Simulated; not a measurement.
Symmetric slabs, relaxed from ideal cuts in 1x1 cells, of elemental solids: surface energy (J/m²) by functional, in the program (plane waves, PAW). All structures are PBE's; the other columns are single points with references at the same level. No spin-orbit coupling, Hubbard U or dispersion. The Zn slab rebuilt strongly as it relaxed: atoms below its surface slid along the face, off their hcp sites, so its row isn't for a plain hcp face.

```
system                                                PBE   LDA  PBEsol  RPBE  r2SCAN
---------------------------------------------------  ----  ----  ------  ----  ------
hcp Re (10-12), ideal cut with outer spacing 0.55 Å  3.41  3.90    3.80  3.21    3.61
hcp Sc (10-12), ideal cut with outer spacing 0.64 Å  1.24  1.42    1.36  1.14    1.31
hcp Lu (10-12), ideal cut with outer spacing 1.35 Å  1.21  1.36    1.33  1.11    1.34
fcc Ag (210), ideal cut with outer spacing 0.93 Å    0.92  1.37    1.21  0.70    1.10
hcp Be (20-23), ideal cut with outer spacing 0.13 Å  2.18  2.45    2.35  2.03    2.25
hcp Ti (21-32), ideal cut with outer spacing 0.30 Å  2.04  2.28    2.22  1.90    2.23
hcp Hf (21-32), ideal cut with outer spacing 0.32 Å  1.92  2.13    2.09  1.81    2.12
fcc La (311), ideal cut with outer spacing 1.59 Å    0.83  0.97    0.93  0.74    0.85
fcc Au (320), ideal cut with outer spacing 0.58 Å    0.93  1.44    1.27  0.69    1.12
hcp Be (11-23), ideal cut with outer spacing 0.41 Å  2.63  2.90    2.81  2.48    2.73
hcp Y (10-12), ideal cut with outer spacing 0.70 Å   1.03  1.17    1.13  0.94    1.08
hcp Zn (10-12), ideal cut with outer spacing 1.13 Å  0.64  1.03    0.94  0.46    0.79
```

The rows are a random draw from the class, without slabs that broke up, higher cuts of a face and adsorbates that left their site. Mean shift from PBE over these rows: LDA 0.29 J/m² (from 0.15 to 0.51, 12 rows); PBEsol 0.20 J/m² (from 0.10 to 0.38, 12 rows); RPBE -0.15 J/m² (from -0.24 to -0.09, 12 rows); r2SCAN 0.13 J/m² (from 0.03 to 0.20, 12 rows).

The program is a quantum-chemistry and plane-wave code.
